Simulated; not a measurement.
We consider SnF4 (I4/mmm, No. 139), described by PBE (PAW).

Run with plane-wave cutoff 500 eV, scalar-relativistic PAW data made under PBE.

Computed at the level's own relaxed cell.

Task: Estimate the equilibrium volume per atom, lattice parameter a and lattice parameter c that the calculation returns.

Result: 
- equilibrium volume per atom = 15.26 Å³/atom
- lattice parameter a = 4.161 Å
- lattice parameter c = 8.810 Å

Note: the volume lies 17 % above that of the published cell.

Spin–orbit coupling is not included.

Computed values are for the static lattice.

The program is a quantum-chemistry and plane-wave code.
